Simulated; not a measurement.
The parent structure is ZnGeP₂ in the chalcopyrite structure (space group I-42d, No. 122; a = 5.424 Å, c = 10.710 Å). Axes: x, y, z lie along a, b, c of the conventional cell.

Calculations: plane-wave PAW DFT at the PBEsol level (unnamed code 420 eV), without spin-orbit coupling.

One thing is altered: an isotropic linear strain of −2.25 %, atoms relaxed at fixed cell.

**Question.** Predict the stress tensor and what it implies for the stiffness.

**Answer.** Stress of the strained cell less that of the base (GPa, compression positive):
```
   6.64    0.00    0.00
   0.00    6.64    0.00
   0.00    0.00    6.65
```

Then B = −ΔP/(ΔV/V₀) with ΔV/V₀ = -0.0660 gives secant stiffness values (nonlinear terms included at this strain): B (at held cell shape, above the free-shape value) ≈ 101 GPa.

As a check, the harmonic strain energy −½ V₀ Δσ:ε is 28 meV/atom; the computed energy rise is 25 meV/atom.

Whether these cells are dynamically stable was not tested.
